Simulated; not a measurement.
A geometry from early in the relaxation of a constructed model of the (111)A surface of zinc-blende ZnS, Zn-terminated, 2x2 Zn adatom at H3 (bottom of the slab: 2 H on 4 bottom sites).

Host crystal: zinc-blende ZnS, with a band gap (PBE, scalar-relativistic without spin-orbit coupling).

```yaml
crystal:
  lattice:
    - [7.69839, 0.00000, 0.00000]
    - [-3.84919, 6.66700, 0.00000]
    - [0.00000, 0.00000, 29.00000]
  atoms:
    - { symbol: S, position: [0.00000, 0.00000, 0.32717] }
    - { symbol: S, position: [0.50000, 0.00000, 0.32717] }
    - { symbol: S, position: [0.00000, 0.50000, 0.32717] }
    - { symbol: S, position: [0.50000, 0.50000, 0.32717] }
    - { symbol: Zn, position: [0.33333, 0.16667, 0.35426] }
    - { symbol: Zn, position: [0.83333, 0.16667, 0.35426] }
    - { symbol: Zn, position: [0.33333, 0.66667, 0.35426] }
    - { symbol: Zn, position: [0.83333, 0.66667, 0.35426] }
    - { symbol: S, position: [0.33333, 0.16667, 0.43554] }
    - { symbol: S, position: [0.83333, 0.16667, 0.43554] }
    - { symbol: S, position: [0.33333, 0.66667, 0.43554] }
    - { symbol: S, position: [0.83333, 0.66667, 0.43554] }
    - { symbol: Zn, position: [0.16667, 0.33333, 0.46264] }
    - { symbol: Zn, position: [0.66667, 0.33333, 0.46264] }
    - { symbol: Zn, position: [0.16667, 0.83333, 0.46264] }
    - { symbol: Zn, position: [0.66667, 0.83333, 0.46264] }
    - { symbol: S, position: [0.16667, 0.33333, 0.54392] }
    - { symbol: S, position: [0.66667, 0.33333, 0.54392] }
    - { symbol: S, position: [0.16667, 0.83333, 0.54392] }
    - { symbol: S, position: [0.66667, 0.83333, 0.54392] }
    - { symbol: Zn, position: [0.00000, 0.00000, 0.57101] }
    - { symbol: Zn, position: [0.50000, 0.00000, 0.57101] }
    - { symbol: Zn, position: [0.00000, 0.50000, 0.57101] }
    - { symbol: Zn, position: [0.50000, 0.50000, 0.57101] }
    - { symbol: S, position: [0.00000, 0.00000, 0.65229] }
    - { symbol: S, position: [0.50000, 0.00000, 0.65229] }
    - { symbol: S, position: [0.00000, 0.50000, 0.65229] }
    - { symbol: S, position: [0.50000, 0.50000, 0.65229] }
    - { symbol: Zn, position: [0.33333, 0.16667, 0.67938] }
    - { symbol: Zn, position: [0.83333, 0.16667, 0.67938] }
    - { symbol: Zn, position: [0.33333, 0.66667, 0.67938] }
    - { symbol: Zn, position: [0.83333, 0.66667, 0.67938] }
    - { symbol: H, position: [0.00000, 0.00000, 0.27820] }
    - { symbol: H, position: [0.50000, 0.50000, 0.27820] }
    - { symbol: Zn, position: [0.16667, 0.33333, 0.72180] }
```

Model: 35-atom slab, 12.9 Å thick at the start with caps and adatoms (thin: gaps and levels are the slab's own), 3x3x1 mesh, Fermi-Dirac 0.025 eV, dipole correction, one frame; start symmetry kept, larger cells not searched; no spin (no spin-polarised run to compare, though such a face may carry moments), no spin-orbit, no U.

Task: Which of the free atoms feel forces over three tenths of the largest in PBE, and what are they? Held atoms (counted from 1): 9, 10, 11, 12, 13, 14, 15, 16.

Result: 

```json
[
 {"atom": "H33", "Fx (eV/Å)": "0.01", "Fy": "-0.01", "Fz": "1.40"},
 {"atom": "H34", "Fx (eV/Å)": "0.01", "Fy": "-0.01", "Fz": "1.40"},
 {"atom": "Zn5", "Fx (eV/Å)": "1.07", "Fy": "-0.62", "Fz": "-0.03"},
 {"atom": "Zn8", "Fx (eV/Å)": "1.07", "Fy": "-0.62", "Fz": "-0.03"},
 {"atom": "Zn35", "Fx (eV/Å)": "0.00", "Fy": "0.00", "Fz": "1.24"},
 {"atom": "Zn6", "Fx (eV/Å)": "-1.04", "Fy": "0.60", "Fz": "-0.22"},
 {"atom": "Zn7", "Fx (eV/Å)": "-1.04", "Fy": "0.60", "Fz": "-0.22"},
 {"atom": "S1", "Fx (eV/Å)": "-0.05", "Fy": "0.03", "Fz": "-1.17"},
 {"atom": "S4", "Fx (eV/Å)": "-0.05", "Fy": "0.03", "Fz": "-1.17"},
 {"atom": "Zn32", "Fx (eV/Å)": "0.00", "Fy": "0.00", "Fz": "-0.81"},
 {"atom": "S27", "Fx (eV/Å)": "-0.60", "Fy": "0.35", "Fz": "-0.31"},
 {"atom": "S25", "Fx (eV/Å)": "0.01", "Fy": "-0.69", "Fz": "-0.29"},
 {"atom": "S28", "Fx (eV/Å)": "0.60", "Fy": "0.34", "Fz": "-0.29"},
 {"atom": "S26", "Fx (eV/Å)": "-0.01", "Fy": "0.00", "Fz": "0.51"}
]
```
